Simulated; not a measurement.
GaN under load (space group P6_3mc), PBEsol with spin-orbit coupling, rigid bands. Condition of this run: uniaxial stress zz = 1 GPa (compression positive) (the target of the relaxation). Band gap 1.90 eV, N_c = 1.83e18 cm⁻³ and N_v = 9.51e19 cm⁻³ at 300 K, conductivity masses along x (a = (3.18, 0.00, 0.00) Å; b = (-1.59, 2.76, 0.00) Å; c = (0.00, 0.00, 5.17) Å) of 0.186 mₑ (electrons) and 1.53 mₑ (holes). Take k_BT = 0.02585 eV.

Question: What built-in voltage has an abrupt junction with N_A = 1e17 and N_D = 1e17 cm⁻³, all dopants ionised?

Answer: V_bi = E_g/e − (k_BT/e) ln(N_c N_v/(N_A N_D)) = 1.90 − 0.02585 × 9.76 = 1.65 V, for the computed gap.

Question: What thermal injection velocity √(2k_BT/πm) limits a ballistic channel along the direction named?

Answer: 1.25e7 cm/s for electrons and 4.35e6 cm/s for holes, a ratio of √(m_h/m_e) = 2.87, for dilute carriers.

Question: A film of it is 8 nm thick, with its normal along the direction named. Estimate the confinement energies in an infinite well.

Answer: ħ²π²/(2m t²) = 0.376 eV·nm²/(m/mₑ × t²) gives 31.6 meV for electrons and 3.84 meV for holes, so the gap would widen to about 1.94 eV. Finite barriers and nonparabolic bands lower this, and with several valleys or bands the heaviest mass along the normal sets the lowest level, not this average.

Rigid bands with the computed gap; masses take one relaxation time for all states.
